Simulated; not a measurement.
The reference is ZrO₂ in the fluorite structure (space group Fm-3m, No. 225; a = 5.116 Å).

The other end (x = 1) is HfO$_{2}$ in the fluorite structure (space group Fm-3m, No. 225): 11.04 Å³/atom, gap 3.75 eV; this end may not be an ambient phase.

The values are results of plane-wave PAW DFT at the PBE level (unnamed code 420 eV), no spin-orbit coupling, not measurements.

Before the change:

The volume per atom is 11.16 Å³.

Perturbation: Hf replaces 25.0 % of the Zr, ordered in a cell of 12 atoms (starting symmetry Pmmm) and fully relaxed.

Starting cell:

```xyz
12
Lattice="0.0000 -2.5557 -2.5557 -5.1113 0.0000 0.0000 0.0000 5.1113 -5.1113" Properties=species:S:1:pos:R:3 pbc="T T T"
Zr     0.0000     0.0000     0.0000
Zr    -2.5557     2.5557    -5.1113
Hf     0.0000     2.5557    -2.5557
Zr    -2.5557     0.0000    -2.5557
O     -3.8335    -1.2778    -1.2778
O     -1.2778     3.8335    -3.8335
O     -3.8335     1.2778    -3.8335
O     -1.2778     1.2778    -1.2778
O     -1.2778     3.8335    -6.3892
O     -3.8335     3.8335    -3.8335
O     -1.2778     1.2778    -3.8335
O     -3.8335     1.2778    -1.2778
```

### Question
Estimate the effect on the mean first-shell distances.

### Answer
The mean first-shell distances amounts to Zr–O 2.215 Å (end compound 2.215 Å), Hf–O 2.208 Å (end compound 2.207 Å).

### Question
What does the calculation give for the volume per atom after the change?

### Answer
The volume per atom falls by 0.03 Å³, from 11.16 Å³ to 11.13 Å³.

Each cell is one ordered arrangement of few atoms, which overstates ordering effects compared with a random alloy. With Hf present, leaving out spin-orbit coupling can change the band edges. Stability against distortions was not tested. This is not the structure that ZrO2 has at room temperature and ambient pressure. This is not the structure that HfO2 has at room temperature and ambient pressure.
